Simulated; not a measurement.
InP (R3m), r2SCAN with spin-orbit coupling, rigid bands: Condition of this run: uniaxial stress along [111] of -5 GPa (compression positive) (the target of the relaxation). band gap 0.71 eV, N_c = 4.81e17 cm⁻³ and N_v = 1.15e19 cm⁻³ at 300 K, direction-averaged conductivity masses of 0.0767 mₑ (electrons) and 0.464 mₑ (holes). Take k_BT = 0.02585 eV.

Task: What thermal injection velocity √(2k_BT/πm) limits a ballistic channel?

Result: 1.94e7 cm/s for electrons and 7.90e6 cm/s for holes, a ratio of √(m_h/m_e) = 2.46, for dilute carriers. These are values for the averaged masses: under this stress the masses along and across [111] differ, strongly so for holes, and a real channel's velocity depends on its direction.

Task: Find the intrinsic carrier density and the intrinsic Fermi level.

Result: n_i = √(N_c N_v) exp(−E_g/2k_BT) = 2.35e18 × exp(−13.73) = 2.6e12 cm⁻³. The level lies (k_BT/2) ln(N_v/N_c) = 41 meV from mid-gap (positive towards the conduction band). Each 0.1 eV added to the gap lowers n_i by a factor of 6.9.

Rigid, parabolic bands with the computed gap; masses take one relaxation time for all states. Geometry: cell and atoms relaxed with PBEsol.
